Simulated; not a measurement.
PbSe under a change: biaxial strain −1.50 %, plane normal [001], relaxed out of plane

The parent structure is PbSe in the rock salt structure (space group Fm-3m, No. 225; a = 6.0408 Å). Axes: x, y, z lie along the cube axes.

Perturbation: compressive biaxial strain of 1.50 % in the plane normal to [001], as in epitaxy on a mismatched substrate; the out-of-plane cell vector and the atoms relax.

Calculations: LDA (plane waves to 420 eV, PAW, without spin-orbit coupling). Γ-centred 10×10×10 mesh, Fermi–Dirac width 0.05 eV.

* **Volume per atom**: 26.80 Å³ (base 27.55 Å³)
* **Space group**: I4/mmm (No. 139) (base Fm-3m (No. 225))
* **Shortest interatomic distance**: 2.975 Å (base 3.020 Å)
* **Energy relative to the base (free energy F)**: +6.6 meV/atom
* **Pressure (mean of the normal stresses, compression positive)**: 1.8 GPa (base 0.0 GPa)
* **Band gap**: not resolved in either cell. The smallest separation found between filled and empty bands is 0.07 eV (base 0.05 eV), but the strained cell's valence edge is not a true maximum, so the bands may cross nearby; this does not show that strain opens a gap
* **Out-of-plane strain**: +0.23 % (rough)
* **Mean in-plane stress (compression positive)**: +2.6 GPa (rough)

Without a gap, meshes like the base's 10×10×10 leave anisotropic stresses uncertain by several tenths of a GPa, and small strain energies with them. With Pb present, leaving out spin-orbit coupling can change the band edges. Whether these cells are dynamically stable was not tested. All final runs are without spin polarisation. A zero or small gap of PbSe can be the functional's error rather than a property of the material.

The program is a code for electronic structure.
